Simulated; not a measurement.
**WS₂ (P6₃/mmc, No. 194, 12 atoms in the cell; start mp-1028441): band gap by level of theory**

No measured value is used here.

Task: Put these levels in order of the band gap that they give for WS₂ (P6₃/mmc, No. 194, 12 atoms in the cell; start mp-1028441), smallest first: HSE06+SOC, LDA, dielectric-dependent PBEsol hybrid.

Result: LDA (0.81 eV), dielectric-dependent PBEsol hybrid (1.22 eV), HSE06+SOC (1.34 eV)

Computed values are for a static lattice. Spin–orbit coupling is included only where a level's name says +SOC; with heavier elements it mostly lowers gaps and can invert bands. The crystal itself was run without spin with dielectric-dependent PBEsol hybrid, LDA; a magnetic state was not tried in these runs. The dielectric-dependent PBEsol hybrid took an exact-exchange fraction of 0.085 (1/ε∞ as computed). Values are at the PBE-D3(BJ) cell. Cutoffs and k meshes differ between the levels. The program's density-functional and Hartree–Fock values are scalar-relativistic unless marked +SOC, with PAW data made under PBE.

A start named mp-… is a Materials Project structure, which need not be a measured phase.
